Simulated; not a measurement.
What tensor shear ε_xy = +0.29 % does to GaP

Consider GaP in the zinc blende structure (space group F-43m, No. 216; a = 5.391 Å). Axes: x, y, z lie along the cube axes.

Modification: tensor shear ε_xy = +0.29 % (engineering shear γ = 0.0058), atoms relaxed at fixed cell.

The values are results of plane-wave PAW DFT at the LDA level (unnamed code 420 eV), without spin-orbit coupling, not measurements. k-mesh 11×11×11 (Γ-centred); smearing 0.05 eV (Fermi–Dirac).

| quantity | base | changed | shift |
|---|---|---|---|
| volume per atom | 19.59 Å³ | 19.59 Å³ | 0.00 Å³ |
| space group | F-43m (No. 216) | Imm2 (No. 44) | – |
| shortest interatomic distance | 2.335 Å | 2.333 Å | -0.002 Å |
| energy relative to the base (free energy F) | 0 meV/atom | +0.2 meV/atom | +0.2 meV/atom |
| band gap | 1.38 eV | 1.36 eV | -0.02 eV |
| gap character | – | indirect, Γ → k = (0.455, 0.455, 0) in the run's primitive reciprocal basis | – |
| smallest direct gap | 1.88 eV | 1.86 eV | -0.025 eV |
| valence-band top at Γ (three highest levels, from the VBM) | 0.00, 0.00, 0.00 eV | 0.00, -0.02, -0.05 eV | – |
| valley order (the lowest conduction-band minima on the path, energy above the VBM, named in the base's zone) | a point along ⟨100⟩, about 1.0 Å⁻¹ from Γ 1.38 eV; L along ⟨111⟩ 1.60 eV; Γ 1.88 eV | a point along [001], about 0.9 Å⁻¹ from Γ 1.37 eV; a point along [010], about 0.9 Å⁻¹ from Γ 1.38 eV; L along [1-11] 1.55 eV; L along [11-1] 1.61 eV; Γ 1.86 eV | – |
| stress (xx, yy, zz, yz, xz, xy; compression positive) | – | (-0.01, -0.01, -0.01, 0.00, 0.00, -0.41) GPa | – |

The cells carry an imposed strain or load. No phonon test of stability was made. k-point labels follow each cell's own Brillouin zone. The band path of the strained cell was sampled more coarsely than that of the base, so the small differences in energy and position among the valleys along the cube axes, and from the base, are not resolved.
